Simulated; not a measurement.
Terminations of the (000-1) surface of wurtzite CdSe (Se plane on top), measured from the surface '2x2 with 2 H on 4 top atoms'. Atoms come from or go to: Br: ½ Br2(g), C: graphite, Cd: hcp Cd, H: ½ H2(g), In: tetragonal indium, N: ½ N2(g), O: ½ O2(g), Se: trigonal Se, Si: silicon. ΔE is the energy of forming the row's surface from that one (negative: more stable at these reservoirs); the vacuum level's shift is aligned on the shared bottom. No zero-point or thermal terms. These are constructed structures in small cells; real faces may alloy, dewet or reconstruct in larger ones, and not all known structures of the face are among them. Slabs of about 15 Å with all that they carry, Fermi-Dirac smearing of 0.025 eV. Bottom of the slabs: H caps. Relaxed from the named starts with such symmetry as they have, on meshes of like density; energies extrapolated to zero smearing; no spin-orbit coupling, no U. Spin-polarised runs, if any, are marked in brackets, and their order is one that fits the cell; the others ran without spin. Where a second, spin-polarised start was run, the lower counts. A dash marks a value that is undefined for that row (no clear gap, or no work function of a gapped slab) or was not read reliably on its mesh.

Method: PBE (plane waves to 420 eV, PAW).

```csv
surface,atoms added per 1x1,ΔE per 1x1 (eV),slab gap (eV),shift of the vacuum level (eV),work function (eV)
2x2 with 2 NH2 on 4 top atoms (like top atoms buckled by 0.4 Å),"+0.5 H, +0.5 N",0.09,1.13,-0.19,–
Br on every top atom,"+1 Br, -0.5 H",0.32,–,0.91,5.16
2x2 cell from a buckled start,-0.5 H,0.52,–,1.25,6.49
CH3 on every top atom,"+1 C, +2.5 H",0.30,–,-2.17,–
"2x2 O adatom at T4 (2 O–Se bonds formed; 1 Cd–O, 2 Cd–Se bonds broke)","-0.5 H, +0.25 O",0.38,0.67,1.19,–
"2x2 In adatom at H3 [spin, 0.8 μB a cell]","-0.5 H, +0.25 In",0.08,–,-0.20,5.03
2x2 Se adatom at H3,"-0.5 H, +0.25 Se",0.47,0.31,0.39,–
"Cd trimer, 2x2","+0.75 Cd, -0.5 H",0.41,–,-0.75,–
2x2 Si adatom at T4 (3 Se–Si bonds formed),"-0.5 H, +0.25 Si",0.30,–,0.28,–
```
